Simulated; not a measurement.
A structure of rock-salt ZrN (1 1 1) on 3C silicon carbide (1 1 1) (film strained to the substrate, started from cuts of the bulks and a machine-learned relaxation; slabs C6Si6 and N4Zr4, which can lie off the formulas) off equilibrium:

```xyz
20
Lattice="3.0971 0.0000 -0.0381 1.5486 2.6822 -0.0426 -1.3812 -0.2487 27.0870" Properties=species:S:1:pos:R:3 pbc="T T T"
C      3.4823     1.2999     0.6997
C      1.9776     2.2044     3.2524
C      2.0276     0.4226     5.7886
C      0.5065     1.3433     8.3269
C      2.0642     2.2629    10.8332
C      2.0546     0.5015    13.3888
Si     0.4200     1.3041     2.5726
Si     2.0191     2.2053     5.1247
Si     2.0480     0.4439     7.6756
Si     0.5101     1.3635    10.2154
Si     2.0462     2.2816    12.7025
Si     2.0158     0.0963    15.1783
N      1.9708     1.0385    16.6168
N      0.4374     1.9067    19.3434
N      0.4712     0.1293    22.2127
N      2.0599     1.0380    24.9531
Zr     0.4309     0.1113    17.9517
Zr     1.9975     1.0217    20.7648
Zr     0.4934     1.9260    23.6356
Zr     0.5346     0.1526    26.5959
```

Level of theory: PBE (plane waves to 420 eV, PAW). Scalar-relativistic, without spin–orbit coupling; the runs are not spin-polarised. Its k-point mesh 12×12×1, Fermi–Dirac width 0.05 eV.

Q: What forces act on the atoms (eV/Å, in the order given), and what is the pressure?

A: 
```json
[
 {"atom": "C1", "Fx": "-0.027", "Fy": "0.015", "Fz": "-1.031"},
 {"atom": "C2", "Fx": "0.021", "Fy": "-0.038", "Fz": "-0.881"},
 {"atom": "C3", "Fx": "-0.028", "Fy": "0.019", "Fz": "0.049"},
 {"atom": "C4", "Fx": "-0.052", "Fy": "0.017", "Fz": "0.191"},
 {"atom": "C5", "Fx": "-0.078", "Fy": "-0.024", "Fz": "-0.167"},
 {"atom": "C6", "Fx": "-0.072", "Fy": "0.151", "Fz": "-1.301"},
 {"atom": "Si7", "Fx": "0.014", "Fy": "0.013", "Fz": "0.951"},
 {"atom": "Si8", "Fx": "-0.036", "Fy": "0.037", "Fz": "0.009"},
 {"atom": "Si9", "Fx": "-0.012", "Fy": "-0.015", "Fz": "-0.188"},
 {"atom": "Si10", "Fx": "0.008", "Fy": "-0.009", "Fz": "-0.149"},
 {"atom": "Si11", "Fx": "0.080", "Fy": "-0.101", "Fz": "0.327"},
 {"atom": "Si12", "Fx": "0.018", "Fy": "0.304", "Fz": "-0.835"},
 {"atom": "N13", "Fx": "-0.011", "Fy": "-0.361", "Fz": "1.419"},
 {"atom": "N14", "Fx": "0.024", "Fy": "-0.030", "Fz": "-0.053"},
 {"atom": "N15", "Fx": "0.015", "Fy": "0.033", "Fz": "0.303"},
 {"atom": "N16", "Fx": "-0.027", "Fy": "0.046", "Fz": "-0.466"},
 {"atom": "Zr17", "Fx": "0.080", "Fy": "0.063", "Fz": "1.474"},
 {"atom": "Zr18", "Fx": "0.044", "Fy": "-0.073", "Fz": "-0.093"},
 {"atom": "Zr19", "Fx": "-0.005", "Fy": "-0.014", "Fz": "-0.410"},
 {"atom": "Zr20", "Fx": "0.042", "Fy": "-0.032", "Fz": "0.851"}
]
```

Pressure: 6.12 GPa.
